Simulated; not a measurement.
**(AlN)6/(GaN)6 wurtzite (0001) superlattice on GaN +3.0%**

A (0001) superlattice of 6 layers of AlN and 6 of GaN (both in the wurtzite type), in-plane lattice that of GaN strained by +3 %; the cell holds Al6N12Ga6. Offsets are the edge of GaN less that of AlN.

Values marked by level come from PBE (plane waves to 420 eV, PAW); r2SCAN (plane waves to 500 eV, PAW); HSE06 (plane waves to 420 eV, PAW); HSE06 with spin-orbit coupling (plane waves to 420 eV, PAW). Geometries and values that name no level are of the first. Values not marked SOC have no spin–orbit coupling; PBE gaps are too small against experiment. Its k-point mesh 9×9×1, Fermi–Dirac width 0.01 eV. HSE06 ran on meshes of its own (6×6×1, 9×9×4); its edges and gaps are taken over the mesh and over extra points off it, mostly where PBE has its edges.

| Property | Result |
|---|---|
| period | 30.08 Å |
| in-plane lattice vector | 3.315 Å |
| strain of bulk AlN held on this lattice, in plane and along the normal | +5.89 %, then -4.11 % |
| strain of bulk GaN held on this lattice, in plane and along the normal | +3.00 %, then -1.33 % |
| PBE gap of the superlattice over the mesh and listed points off it | 1.68 eV |
| slope of the mean potential energy in AlN | +7.1 MV/cm × e |
| slope of the mean potential energy in GaN | -5.9 MV/cm × e |
| HSE06 gap of the superlattice over the mesh and listed points off it | 2.82 eV |
| r2SCAN gap of the superlattice over the mesh and listed points off it | 2.06 eV |
| HSE06+SOC gap of the superlattice over the mesh and listed points off it | 2.81 eV |
| valence offset, GaN less AlN (PBE) | -0.03 eV |
| conduction offset, GaN less AlN (PBE) | -1.62 eV |
| valence offset, GaN less AlN (HSE06 edges on the PBE line-up) | +0.06 eV |
| conduction offset, GaN less AlN (HSE06 edges on the PBE line-up) | -1.62 eV |

```xyz
24
Lattice="3.3147 0.0000 0.0000 -1.6573 2.8706 0.0000 0.0000 0.0000 30.0846" Properties=species:S:1:pos:R:3 pbc="T T T"
Al     0.0000     1.9137    -0.0628
N      0.0000     1.9137     1.8481
Al     1.6573     0.9569     2.3684
N      1.6573     0.9569     4.2774
Al     0.0000     1.9137     4.7974
N      0.0000     1.9137     6.7064
Al     1.6573     0.9569     7.2265
N      1.6573     0.9569     9.1354
Al     0.0000     1.9137     9.6555
N      0.0000     1.9137    11.5645
Al     1.6573     0.9569    12.0849
N      1.6573     0.9569    14.0034
Ga     0.0000     1.9137    14.5983
N      0.0000     1.9137    16.5942
Ga     1.6573     0.9569    17.1797
N      1.6573     0.9569    19.1765
Ga     0.0000     1.9137    19.7622
N      0.0000     1.9137    21.7590
Ga     1.6573     0.9569    22.3447
N      1.6573     0.9569    24.3416
Ga     0.0000     1.9137    24.9269
N      0.0000     1.9137    26.9242
Ga     1.6573     0.9569    27.5116
N      1.6573     0.9569    29.5085
```
